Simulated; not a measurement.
System: Ir vacancy in ZrIr3 (Pm-3m) (neutral cell). The step: a nearby Ir atom hops onto the vacant site; the atom moves 2.83 Å along (-0.50, 0.00, 0.50) of the unit cell; the moving atom starts with neighbours Ir at 2.78, 3 Ir at 2.79, 2 Ir at 2.83, Ir at 2.85; 4 Zr at 2.80 Å and ends with Ir at 2.78, 3 Ir at 2.79, 2 Ir at 2.83, Ir at 2.85; 4 Zr at 2.80 Å. A PBE band (plane-wave PAW, a 2×2×2 k-point mesh shifted by half a step, 32 host sites, 53 SCF runs with any check of the saddle's order, static, no finite-size correction) gives a forward barrier of 1.68 eV. The program found a first-order saddle point. Forms of the defect that were not tried may lie lower.

Single points at the band's start and saddle point can refine it. Rough cost of one point, in units of the band's mean SCF on the same machine:

```
Level                                                          Cost of one point
-------------------------------------------------------------  -----------------
PBE, a 4×4×4 k-point mesh shifted by half a step                         about 8
r2SCAN at 500 eV, a 2×2×2 k-point mesh shifted by half a step            about 2
```

Q: Which of these move the barrier by more than 0.1 eV, and how far does each move it?

A: PBE, a 4×4×4 k-point mesh shifted by half a step: +0.24 eV; r2SCAN at 500 eV, a 2×2×2 k-point mesh shifted by half a step: +0.02 eV. Each functional is compared with PBE at the same k-points.

The program is a first-principles code.
